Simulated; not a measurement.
Base system: MgSe in the rock salt structure (space group Fm-3m, No. 225; a = 5.391 Å). Axes: x, y, z lie along the cube axes.

Level of theory: LDA (plane waves to 420 eV, PAW, no SOC).

For the base:

* **Valley order**: X along ⟨100⟩ 1.72 eV; Γ 2.60 eV

Modification: biaxial strain +0.42 %, plane normal [111], relaxed out of plane (Cartesian); in-plane vectors clamped, the third vector and the atoms free.

Predict the new hole mass, valley order and out-of-plane strain.

The hole mass comes out as 0.13 mₑ out of plane, 2.0 mₑ in plane (at Γ); the valley order (the lowest conduction-band minima on the path, energy above the VBM, named in the base's zone) becomes X along ⟨100⟩ (all three still equivalent by the threefold axis) 1.66 eV; Γ 2.52 eV (base: X along ⟨100⟩ 1.72 eV; Γ 2.60 eV); the out-of-plane strain is -0.25 %.

The levels and masses belong to the bands next to the band gap. Effective masses come from finite differences of ±0.01 Å⁻¹. Whether these cells are dynamically stable was not tested.

The program is a quantum-chemistry and plane-wave code.
